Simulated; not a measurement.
# Worked example: self-consistent single point of ZrSe2 (P-3m1, 3 atoms in the cell) in the unnamed code

Computed with PBE, PAW files (plane waves; the unnamed code).

The input file:

Unnamed-code input:
```yaml
# ZrSe2
crystal:
  lattice:
    - [3.74293000, 0.00000000, 0.00000000]
    - [-1.87146500, 3.24147300, 0.00000000]
    - [0.00000000, 0.00000000, 6.28535200]
  atoms:
    - { symbol: Zr, position: [0.00000000, 0.00000000, 0.00000000] }
    - { symbol: Se, position: [0.66666700, 0.33333300, 0.75588000] }
    - { symbol: Se, position: [0.33333300, 0.66666700, 0.24412000] }
kpoints:
  mp_grid:
    grid: [8, 8, 4]
hamiltonian:
  xc: pbe
  pseudopotentials:
    paw: { folder: ./paw }
    kind: paw
scf:
  occupations:
    method: fermi_dirac
    width: 0.0037 Ry
output:
  forces: true
  eigenvalues: true
  stress: true
```

Log, with long lists cut:

```
WARN the atoms were moved onto the symmetric positions of the space group found under crystal.symmetry.tolerance 1.0e-5 (fractional …
WARN basis.ecutwfc = 420 eV, the default
WARN dft: RAYON_NUM_THREADS=1 ignored (pool sized by the plan → 1); use --threads N
Pseudopotentials: kind: paw
Pseudopotential: Zr, paw, valence charge 12
Pseudopotential: Se, paw, valence charge 16
Crystal: 3 atoms, lattice volume = 76.258 Å³
Basis set: ecut = 420 eV, 1509 PW (Γ), exchange–correlation on 54×54×90 points (8 copies of the dense FFT grid, shifted against one another)
Bands: 27, of which v1, the nominal top of the filled ones, is band 22 counted from 1 (21 counted from 0)
Symmetry: 12 space group operations
Space group: P-3m1 (ITA 164), of the structure as read, at distance tolerance 4.2e-5 Å
k-points: 35 of 256
Initial density: superposition of atomic densities (chi_scale 0.1, normalization cell, long waves kept (reshape's long-wave potential 0.08 eV rms))
Initial wavefunctions: pseudopotential atomic-orbital guess
Eigensolver: davidson
Functional: x = pbe(κ = 0.804, μ = 0.2195149727645171), c = pbe(β = 0.06672455060314922)
SCF iter   1: F=—  HF=-15129.092640 eV  |F-HF|=—  |Δ(HF+E_count)|=         —  Δρ=8.28e-2  dr2=2.07e1  ethr=3.10e-3  ⟨swp⟩=6.3  Hψ=4070  notcnv=0
all-band conjugate gradients solve this SCF's bands
preconditioner: auto → LDOS
SCF iter   2: F=—  HF=-15127.163550 eV  |F-HF|=—  |Δ(HF+E_count)|=    1.93e0  Δρ=4.90e-2  dr2=5.51e0  ethr=3.10e-3  ⟨swp⟩=4.0  Hψ=2487  notcnv=0  defer=1
preconditioner: auto → Resta (q_TF=auto, 2.489 Å⁻¹)
SCF iter   3: F=—  HF=-15126.069794 eV  |F-HF|=—  |Δ(HF+E_count)|=    1.09e0  Δρ=1.40e-2  dr2=2.53e-1  ethr=3.10e-3  ⟨swp⟩=3.3  Hψ=1672  notcnv=0  defer=11
SCF iter   4: F=—  HF=-15126.033602 eV  |F-HF|=—  |Δ(HF+E_count)|=   3.62e-2  Δρ=4.32e-3  dr2=2.23e-2  ethr=5.74e-4  ⟨swp⟩=2.4  Hψ=1390  notcnv=0  defer=14
SCF iter   5: F=—  HF=-15126.032574 eV  |F-HF|=—  |Δ(HF+E_count)|=   1.03e-3  Δρ=9.86e-4  dr2=1.74e-3  ethr=5.07e-5  ⟨swp⟩=2.0  Hψ=1363  notcnv=0  defer=14
SCF iter   6: F=—  HF=-15126.032820 eV  |F-HF|=—  |Δ(HF+E_count)|=   2.46e-4  Δρ=5.00e-4  dr2=5.14e-4  ethr=3.97e-6  ⟨swp⟩=2.0  Hψ=1668  notcnv=0  defer=14
SCF iter   7: F=—  HF=-15126.032745 eV  |F-HF|=—  |Δ(HF+E_count)|=   7.47e-5  Δρ=1.63e-4  dr2=2.87e-5  ethr=1.17e-6  ⟨swp⟩=2.0  Hψ=1643  notcnv=0  defer=14
SCF iter   8: F=—  HF=-15126.032782 eV  |F-HF|=—  |Δ(HF+E_count)|=   3.75e-5  Δρ=5.66e-5  dr2=5.75e-6  ethr=6.52e-8  ⟨swp⟩=2.0  Hψ=1259  notcnv=0  defer=14
SCF iter   9: F=—  HF=-15126.032783 eV  |F-HF|=—  |Δ(HF+E_count)|=   3.54e-7  Δρ=1.56e-5  dr2=3.73e-7  ethr=1.31e-8  ⟨swp⟩=2.0  Hψ=1107  notcnv=0  defer=14
SCF iter  10: F=-15126.032783 eV  HF=-15126.032783 eV  |F-HF|=6.64e-9  |Δ(HF+E_count)|=   2.29e-7  Δρ=2.92e-6  dr2=6.99e-9  ethr=2.27e-10  ⟨swp⟩=8.2  Hψ=4435  notcnv=0
SCF 1 converged in 10 iterations: F = -15126.032783 eV  dr2 = 6.99e-9
SCF converged after 10 iterations
Free energy (F): -15126.032783 eV
Harris-Foulkes:  -15126.032783 eV  (|F-HF|=6.64e-9)
Internal energy: -15126.032278 eV  (E = F + TS)
E sigma→0 (E₀):  -15126.032531 eV
Entropy (-TS):   -0.000505 eV (-0.168 meV/atom)
Fermi energy:    8.765290 eV
--- Per-component energies (eV) ---
  E_band       = -903.165076
  E_kinetic    = 540.094899
  E_local      = -6405.278667  (includes V_loc(G=0)·N_el)
  E_nonlocal   = -636.240324
  E_hartree    = 3216.904044
  E_xc         = -326.996944
  E_vxc        = -366.229476  (∫ρ·V_xc dr)
  E_paw        = -7223.204047  (= ΣΔE_a)
  E_vpaw       = -469.318594  (= ΣTr[D̂ρ^β])
  E_aug_tail   = -0.000772  (compensation charges beyond the density's cutoff)
  E_ewald      = -4291.310466
  E_smearing   = -0.000505  (= −TS)
  E_closure    = -0.000000  (closes the sum)
  Σ components = -15126.032783   (vs F -15126.032783, Δ=0.00e0)
--- Forces (eV/Å), atoms counted from 1 ---
  atom   1  Zr     0.00000000    -0.00000000     0.00000000
  atom   2  Se    -0.00000000    -0.00000000    -0.73527208
  atom   3  Se     0.00000000     0.00000000     0.73527208
  max |Σ_I F_I| component: 1.16e-18 eV/Å
--- Stress (GPa, compression-positive) ---
        4.860138       0.000000       0.000000
        0.000000       4.860138      -0.000000
        0.000000      -0.000000       5.582347
  P = ⅓ Tr σ = 5.1009 GPa (51.009 kbar)
  The stress holds the Pulay correction. Without it, at fixed plane waves, as pw.x and ABINIT print it: P = 5.0914 GPa
--- Band table (eV; the first three rows and the last of 35) ---
  k-point 0: bands = ["-40.7354", "-38.3152", "-38.3152", "-38.3152", "-38.3152", "-38.3082", "-38.3080", "-38.3069", "-38.3069", "-38.3067", "-38.3067", "-18.8182", "-18.6868", "-18.6868", "-4.7310", "-3.4528", "3.8338", "5.8094", "5.8094", [...]
  k-point 1: bands = ["-40.7354", "-38.3153", "-38.3153", "-38.3150", "-38.3150", "-38.3082", "-38.3080", "-38.3070", "-38.3070", "-38.3067", "-38.3067", "-18.8183", "-18.6868", "-18.6868", "-4.6397", "-3.5947", "4.2265", "5.8263", "5.8263", [...]
  k-point 2: bands = ["-40.7354", "-38.3154", "-38.3154", "-38.3150", "-38.3150", "-38.3081", "-38.3081", "-38.3070", "-38.3070", "-38.3067", "-38.3067", "-18.8185", "-18.6868", "-18.6868", "-4.5185", "-3.7645", "4.8283", "5.8437", "5.8437", [...]
  k-point 34: bands = ["-40.7225", "-38.3153", "-38.3152", "-38.3150", "-38.3107", "-38.3077", "-38.3076", "-38.3066", "-38.3066", "-38.3064", "-38.3063", "-18.8662", "-18.8048", "-18.7575", "-3.5723", "-3.4021", "4.4625", "4.8289", "5.5349", [...]
```

The run converged in 10 iterations.

The starting cell comes from a database of computed structures (which also holds hypothetical and non-ambient phases and stackings), without a prior relaxation at this level. Its lattice was rescaled by a random factor within 2.5 % of one. With a pressure of about 5 GPa the cell is away from its equilibrium volume at this level. The unnamed code's pressure includes its estimate of the finite-basis (Pulay) stress.
